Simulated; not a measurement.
Functionals compared on the (11-20) surface of crystalline InGaZnO4 (ordered Ga and Zn layers) in its 1x1 cell (cut with top plane Ga + In + 4 O + Zn, bottom plane Ga + In + 4 O + Zn), outermost plane spacing 1.68 Å in the ideal cut (in the relaxation 2 In–O bonds formed, and neighbouring Ga and In ions at the surface moved closer without bonding to each other), in the program (plane waves, PAW). The structure was relaxed with PBE; the other rows are single points on it, each with its references at the same level. Cutoff 420 eV (500 eV for r2SCAN).

Set-up: 56 atoms, Ga8In8O32Zn8, 11.7 Å thick at the start; mesh 5x3x1; 0.025 eV smearing; dipole correction on; all atoms relaxed; start symmetry kept, larger cells not searched; no spin, no spin-orbit, no U. These notes are the PBE run's.

```tsv
functional	surface energy (J/m²)	ionisation potential (eV)	gap of the slab on its k-mesh (eV)	highest filled level below the top vacuum level (eV)	rough cost of the single point
PBE	0.96	6.05	1.32	6.13	–
LDA	1.29	6.47	1.25	6.54	very roughly 12 core-minutes
PBEsol	1.11	6.12	1.26	6.20	roughly 12 core-minutes
RPBE	0.78	5.88	1.40	5.96	very roughly 12 core-minutes
r2SCAN	1.23	6.28	1.76	6.37	very roughly 19 core-minutes
```

The program is a code for electronic structure.
